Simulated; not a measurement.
**GaS, carrier doping**

Consider GaS (space group P6_3/mmc, No. 194; a = 3.579 Å, c = 15.565 Å; layered, stacked along the Cartesian z axis).

Carriers are added at fixed cell with a uniform background; the Fermi–Dirac width is that of 300 K.

All numbers come from r2SCAN+rVV10/PAW, spin-orbit coupling left out.

Notes on the quantities. Fermi level from band edge: Fermi level relative to the doped band's edge (positive inside the band; to 0.05 eV).

| case | Fermi level from band edge | gap character | largest internal atomic displacement |
|---|---|---|---|
| undoped | – | indirect, Γ → M | – |
| electrons 3.0×10^21 cm⁻³ | +0.40 eV | indirect, Γ → M | 0.014 Å |
| electrons 7.0×10^21 cm⁻³ | +0.60 eV | indirect, Γ → K | 0.047 Å |
| electrons 1.0×10^22 cm⁻³ | +0.75 eV | indirect, Γ → K | 0.075 Å |
| holes 3.0×10^21 cm⁻³ | … | indirect, Γ → M | … |
| holes 7.0×10^21 cm⁻³ | +0.85 eV | indirect, Γ → M | 0.047 Å |
| holes 1.0×10^22 cm⁻³ | +1.05 eV | indirect, Γ → M | 0.063 Å |

Task: What belongs in the blanks?

Result: 
- holes 3.0×10^21 cm⁻³, Fermi level from band edge: +0.70 eV
- holes 3.0×10^21 cm⁻³, largest internal atomic displacement: 0.015 Å

Carriers are added with a uniform compensating background; total energy and stress of such cells depend on the potential's zero and are not compared; many-body gap narrowing is missing at this level. Stability against distortions was not tested.
